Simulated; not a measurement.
Start from BP in the zinc blende structure (space group F-43m, No. 216; a = 4.5202 Å). Axes: x, y, z lie along the cube axes.

It is then changed as follows: the cell is compressed by 1.18 % along x with no lateral relaxation, atoms relaxed at fixed cell.

Levels (PAW): PBEsol (420 eV, no spin-orbit coupling); r2SCAN (500 eV, without spin-orbit coupling); HSE06 (420 eV, no spin-orbit coupling).

One geometry, relaxed with PBEsol, under each level:

```json
[
 {"level": "PBEsol", "band gap": "0.92 eV", "lowest conduction level above the VBM at special points": "M 1.02 eV; X 1.15 eV; S₀ 1.80 eV; S 1.80 eV", "electron mass": "1.3 mₑ along k, 0.22 mₑ across (off the special points)", "hole mass": "0.36 mₑ along x, 0.24 mₑ across (at Γ)", "pressure": "2.05 GPa"},
 {"level": "r2SCAN", "band gap": "1.19 eV", "lowest conduction level above the VBM at special points": "M 1.28 eV; X 1.42 eV; S₀ 2.13 eV; S 2.13 eV", "electron mass": "1.3 mₑ along k, 0.22 mₑ across (off the special points)", "hole mass": "0.33 mₑ along x, 0.23 mₑ across (at Γ)", "pressure": "4.01 GPa"},
 {"level": "HSE06", "band gap": "1.74 eV", "lowest conduction level above the VBM at special points": "M 1.84 eV; X 1.98 eV; S₀ 2.69 eV; Γ 4.25 eV", "electron mass": "–", "hole mass": "–", "pressure": "–"}
]
```

Single points use the geometry relaxed with PBEsol. Their cutoffs differ, which shifts pressures a little. HSE06 was sampled on its mesh, a few special points and the semilocal edge points, so its gap is an upper bound. The cells carry an imposed strain or load. Masses are band curvatures over ±0.01 Å⁻¹ around the edge. Along k means along the line from Γ to the band edge. No phonon test of stability was made. Labels are those of the standard path for the cell's own space group.
